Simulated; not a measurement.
Consider Mg₂Ge in the anti-fluorite structure (space group Fm-3m, No. 225; a = 6.364 Å).

Levels (PAW): PBEsol (420 eV, no SOC); HSE06 (420 eV, no spin-orbit coupling).

The geometry is relaxed with PBEsol.

| Property | Value |
|---|---|
| PBEsol lowest conduction level above the VBM at special points | X 0.08 eV; U 0.69 eV; K 0.69 eV; Γ 1.03 eV |

With HSE06 at the same geometry, the lowest conduction level above the VBM at special points changes from X 0.08 eV; U 0.69 eV; K 0.69 eV; Γ 1.03 eV to X 0.51 eV; U 1.16 eV; K 1.16 eV; Γ 1.76 eV.

Single points use the geometry relaxed with PBEsol. HSE06 was sampled on its mesh, a few special points and the semilocal edge points, so its gap is an upper bound. The levels and masses belong to the bands next to the band gap. No phonon test of stability was made.
